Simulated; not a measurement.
**Zr, response to strain**

Consider Zr in the hcp (Mg type) structure (space group P6_3/mmc, No. 194).

```yaml
crystal:
  lattice:
    - [3.23132, 0.00000, 0.00000]
    - [-1.61566, 2.79841, 0.00000]
    - [0.00000, 0.00000, 5.17303]
  atoms:
    - { symbol: Zr, position: [0.33333, 0.66667, 0.75000] }
    - { symbol: Zr, position: [0.66667, 0.33333, 0.25000] }
```

Cartesian axes are those of the cell as printed.

Strains are applied to the cell and any free atomic positions relax; under biaxial strain the out-of-plane vector relaxes too; under stress the whole cell relaxes.

Computed with PBE (PAW, no spin-orbit coupling).

Notes on the quantities. pressure: mean of the normal stresses, compression positive.

| case | pressure | volume per atom |
|---|---|---|
| base | 0.0 GPa | 23.39 Å³ |
| biaxial strain −0.40 %, plane normal [001], relaxed out of plane | 0.4 GPa | 23.28 Å³ |
| biaxial strain +0.56 %, plane normal [001], relaxed out of plane | -0.6 GPa | 23.55 Å³ |
| biaxial strain +1.74 %, plane normal [001], relaxed out of plane | -1.8 GPa | 23.88 Å³ |
| biaxial strain +1.95 %, plane normal [001], relaxed out of plane | -2.0 GPa | 23.95 Å³ |
| biaxial strain +3.09 %, plane normal [001], relaxed out of plane | -3.0 GPa | 24.28 Å³ |
| isotropic strain +2.09 % | -5.2 GPa | 24.89 Å³ |
| uniaxial strain ε_xx = −4.08 % | 4.0 GPa | 22.43 Å³ |
| uniaxial stress, 5 GPa tension along x | – | 23.52 Å³ |
| tensor shear ε_xy = +3.14 % | 0.0 GPa | 23.37 Å³ |

Without a gap, meshes like the base's 17×17×9 leave anisotropic stresses uncertain by several tenths of a GPa, and small strain energies with them. Beyond what the load breaks, stability against distortions was not tested. The final runs are not spin-polarised. Under uniaxial stress, 5 GPa tension along x atoms moved by over 0.3 Å (layers or molecules slid or turned), so the response is not a plain elastic one. Under uniaxial stress, 5 GPa tension along x the cell changed shape so far that it is another structure.
